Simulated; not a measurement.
KF: response to strain

The parent structure is KF in the rock salt structure (space group Fm-3m, No. 225).

```
KF
1.0
    0.00000     2.65916     2.65916
    2.65916     0.00000     2.65916
    2.65916     2.65916     0.00000
F K
1 1
Cartesian
  0.00000   0.00000   0.00000
  2.65916   2.65916   2.65916
```

Strains are applied to the cell and any free atomic positions relax.

Computed with DFT with r2SCAN, PAW potentials and a 500 eV plane-wave cutoff, no SOC.

```
isotropic strain (%)  pressure (GPa)
--------------------  --------------
-5.94                           10.2
-3                               4.0
-2.09                            2.6
0                                0.0
4.05                               ?
4.79                            -3.5
```

Fit P = P₀ − Bδ + Cδ² with δ = (1 + ε)³ − 1 to the rows shown and predict the withheld row.

Least squares on the printed values gives P₀ = -0.3 GPa, B = 40.3 GPa, C = 127 GPa (largest residual 0.3 GPa); this predicts -3.3 GPa, and the run gives -3.1 GPa, 0.2 higher.

No phonon test of stability was made.
